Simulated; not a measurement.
**Response to strain in Nb**

Base system: Nb in the bcc (W type) structure (space group Im-3m, No. 229; a = 3.3115 Å; relaxed with 0.1 eV smearing). Axes: x, y, z lie along the cube axes.

Strains are applied to the cell and any free atomic positions relax.

Computed with PBE (PAW; 420 eV plane waves; no SOC).

Notes on the quantities. energy relative to the base: free energy F; pressure: mean of the normal stresses, compression positive.

```csv
change,energy relative to the base,shortest interatomic distance,pressure
base,0 meV/atom,2.868 Å,0.0 GPa
tensor shear ε_xy = +2.00 %,+1.4 meV/atom,2.830 Å,0.1 GPa
tensor shear ε_xy = +0.29 %,0.0 meV/atom,2.862 Å,0.0 GPa
tensor shear ε_xy = +1.71 %,+1.0 meV/atom,2.835 Å,0.1 GPa
tensor shear ε_xy = +0.86 %,+0.3 meV/atom,2.851 Å,0.0 GPa
tensor shear ε_xy = +1.14 %,+0.4 meV/atom,2.846 Å,0.0 GPa
tensor shear ε_xy = +0.57 %,+0.1 meV/atom,2.857 Å,0.0 GPa
tensor shear ε_xy = +1.43 %,+0.7 meV/atom,2.841 Å,0.0 GPa
```

Whether these cells are dynamically stable was not tested. The final runs are not spin-polarised.
